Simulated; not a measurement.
Starting geometry of a relaxation of a model of amorphous carbon (C₄₈), as a machine-learned potential (CHGNet) left it. It is a model cell: composition and starting density were chosen by hand, and all elements were melted together.

```
C
1.0
    7.76598     0.00000     0.00000
    0.00000     7.76598     0.00000
    0.00000     0.00000     7.76598
C
48
Direct
  0.40941   0.11428   0.38242
  0.82112   0.50846   0.02111
  0.69433   0.21763   0.72739
  0.56648   0.37622   0.19168
  0.28934   0.43477   0.34469
  0.59860   0.89740   0.54331
  0.79958   0.48268   0.36946
  0.70288   0.53116   0.65366
  0.45948   0.69037   0.31375
  0.13265   0.52782   0.33214
  0.77910   0.37609   0.73769
  0.58777   0.73815   0.44170
  0.52670   0.50025   0.90941
  0.30179   0.26704   0.44455
  0.98997   0.25767   0.39353
  0.76135   0.81171   0.97669
  0.16548   0.19401   0.99706
  0.14734   0.69330   0.24398
  0.67137   0.90494   0.71215
  0.43961   0.50591   0.28024
  0.40947   0.31443   0.59348
  0.59928   0.60713   0.77851
  0.98123   0.44095   0.38432
  0.29988   0.36747   0.72349
  0.77592   0.00001   0.98334
  0.90283   0.38841   0.88417
  0.64218   0.47214   0.04111
  0.00016   0.77109   0.16222
  0.70880   0.59824   0.48815
  0.30594   0.78538   0.24535
  0.45524   0.23133   0.12273
  0.11931   0.23203   0.51642
  0.86416   0.69129   0.06359
  0.72589   0.05677   0.81257
  0.54857   0.20253   0.61805
  0.66748   0.76642   0.82438
  0.52050   0.05822   0.50879
  0.85368   0.06396   0.14493
  0.13459   0.28917   0.69807
  0.30974   0.94998   0.15763
  0.00384   0.95441   0.14927
  0.04409   0.27918   0.86749
  0.32790   0.27720   0.00549
  0.85096   0.20063   0.26402
  0.72724   0.34166   0.28946
  0.36768   0.40973   0.88712
  0.42902   0.07663   0.21105
  0.15667   0.03359   0.09451
```

Level of theory: PBE-D3(BJ), scalar-relativistic without spin-orbit coupling (plane waves to 420 eV, PAW). Sampling: one k-point at (1/4, 1/4, 1/4); Fermi-Dirac width 0.05 eV; no spin polarisation. The cell may change its volume, not its shape.

Cut-offs for bonds: C-C 1.74 Å.

Task: What does the relaxation do?

Result: The energy falls by 28 meV/atom in 7 steps, and the largest force component goes from 3.15 to 0.025 eV/Å. Self-consistency was reached. The volume changes by +0.8 %, to 472.2 Å³ (the energy change holds a step of up to some meV/atom where a fresh plane-wave basis is taken at the new cell). Stress components of up to 3.6 GPa stay. Mean coordination at one set of cut-offs (metal atoms count anions alone where O, N, F or Cl are present): C 3.04 to 3.04.

Task: Which 12 atoms move most, and how (Å, apart from the cell's own change and a common shift)?

Result: 
| atom | dx | dy | dz |
|---|---|---|---|
| C25 | -0.15 | -0.02 | 0.06 |
| C16 | -0.12 | 0.00 | 0.09 |
| C8 | -0.01 | -0.02 | -0.14 |
| C23 | 0.03 | -0.04 | -0.12 |
| C12 | 0.07 | 0.07 | -0.08 |
| C6 | 0.12 | 0.03 | -0.04 |
| C7 | 0.05 | -0.05 | -0.11 |
| C44 | -0.07 | -0.08 | 0.07 |
| C20 | 0.07 | 0.03 | 0.09 |
| C29 | 0.03 | -0.02 | -0.11 |
| C33 | -0.07 | -0.01 | 0.09 |
| C22 | 0.10 | -0.01 | -0.01 |
